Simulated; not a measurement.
Pressure series in ZrS2

Base system: ZrS2 in the CdI2 type structure (space group P-3m1, No. 164; a = 3.578 Å, c = 5.540 Å; layered, stacked along the Cartesian z axis).

Cell and atoms are relaxed at each pressure.

Method: DFT with PBEsol-D3(BJ), PAW potentials and a 420 eV plane-wave cutoff, spin-orbit coupling left out.

```csv
pressure (GPa),volume per atom (Å³/atom)
-1,20.987
0,20.475
0.3,?
0.7,20.178
1.5,19.876
3,19.392
5,18.849
7.5,18.279
10,17.797
```

Task: Fit the third-order Birch–Murnaghan form P(V) = (3B₀/2)[(V₀/V)^(7/3) − (V₀/V)^(5/3)]·[1 + (3/4)(B₀′ − 4)((V₀/V)^(2/3) − 1)] (squares taken in P) to the rows shown and predict the withheld row.

Result: Least squares on the printed values gives V₀ = 20.484 Å³/atom, B₀ = 46.1 GPa, B₀′ = 6.3; this predicts 20.353 Å³/atom, and the run gives 20.343 Å³/atom, 0.010 lower.

The mesh was chosen for an insulator and is coarse for the gapless case. Load acts through the strain it causes; cell and atoms are relaxed under it. Stability against distortions was not tested. No other phases were tried under pressure. All final runs are without spin polarisation.
